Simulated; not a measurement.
The reference is ZnGeP2 in the chalcopyrite structure (space group I-42d, No. 122; a = 5.424 Å, c = 10.710 Å).

Structures relaxed with PBEsol (plane waves to 420 eV, PAW, scalar-relativistic without spin-orbit coupling).

Base:

Simulated powder pattern, Cu Kα1, λ = 1.54056 Å (kinematic, ideal powder, no thermal factors, no anomalous dispersion; the 14 strongest lines at most, above 2 %, up to 2θ = 90°):

```json
[
 {"2θ (°)": "28.60", "I/Imax (%)": "100", "hkl": "(112)"},
 {"2θ (°)": "33.00", "I/Imax (%)": "9.7", "hkl": "(200)"},
 {"2θ (°)": "33.44", "I/Imax (%)": "4.7", "hkl": "(004)"},
 {"2θ (°)": "47.36", "I/Imax (%)": "20", "hkl": "(220)"},
 {"2θ (°)": "47.69", "I/Imax (%)": "40", "hkl": "(204)"},
 {"2θ (°)": "56.27", "I/Imax (%)": "28", "hkl": "(312)"},
 {"2θ (°)": "56.85", "I/Imax (%)": "14", "hkl": "(116)"},
 {"2θ (°)": "59.22", "I/Imax (%)": "3.7", "hkl": "(224)"},
 {"2θ (°)": "69.23", "I/Imax (%)": "6.3", "hkl": "(400)"},
 {"2θ (°)": "70.25", "I/Imax (%)": "3.0", "hkl": "(008)"},
 {"2θ (°)": "76.55", "I/Imax (%)": "5.5", "hkl": "(332)"},
 {"2θ (°)": "77.04", "I/Imax (%)": "11", "hkl": "(316)"},
 {"2θ (°)": "88.41", "I/Imax (%)": "13", "hkl": "(424)"},
 {"2θ (°)": "89.13", "I/Imax (%)": "6.5", "hkl": "(228)"}
]
```

Modification: cell and atoms relaxed at a pressure of 9 GPa.

After the change:

Simulated powder pattern, Cu Kα1, λ = 1.54056 Å (kinematic, ideal powder, no thermal factors, no anomalous dispersion; the 14 strongest lines at most, above 2 %, up to 2θ = 90°):

| 2θ (°) | I/Imax (%) | hkl |
|---|---|---|
| 29.48 | 100 | (112) |
| 34.02 | 9.8 | (200) |
| 34.47 | 4.7 | (004) |
| 48.87 | 20 | (220) |
| 49.21 | 39 | (204) |
| 58.11 | 28 | (312) |
| 58.71 | 13 | (116) |
| 61.17 | 3.6 | (224) |
| 71.61 | 6.1 | (400) |
| 72.68 | 2.9 | (008) |
| 79.28 | 5.4 | (332) |
| 79.80 | 11 | (316) |

The indices refer to the base's conventional cell; one index is shown for lines that coincide.

Load acts through the strain it causes; cell and atoms are relaxed under it. Stability against distortions was not tested. Competing high-pressure phases were not computed.

The program is a quantum-chemistry and plane-wave code.
